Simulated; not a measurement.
Results of r²SCAN (plane waves, PAW) for cubic perovskite KMgF3.

Numerical settings: plane-wave cutoff 560 eV, 8×8×8 k mesh, Fermi–Dirac smearing 0.01 eV, scalar-relativistic PAW data made under PBE.

Computed at the level's own relaxed cell.

```yaml
crystal:
  lattice:
    - [3.98068, 0.00000, 0.00000]
    - [0.00000, 3.98068, 0.00000]
    - [0.00000, 0.00000, 3.98068]
  atoms:
    - { symbol: K, position: [0.00000, 0.00000, 0.00000] }
    - { symbol: Mg, position: [0.50000, 0.50000, 0.50000] }
    - { symbol: F, position: [0.50000, 0.00000, 0.50000] }
    - { symbol: F, position: [0.00000, 0.50000, 0.50000] }
    - { symbol: F, position: [0.50000, 0.50000, 0.00000] }
```

Q: List the 18 lowest band energies at Γ above −25 eV (eV, relative to the valence band maximum), grouping those that round alike.

A: At Γ: -21.24, -20.61 (×2), -9.24 (×3), -2.40 (×3), -0.64 (×3), -0.31 (×3), 8.30, 10.86 (×2).

Note: the relaxation could not lower the start's symmetry, so the cell can be a saddle point above a distorted one.

The program is an electronic-structure code.
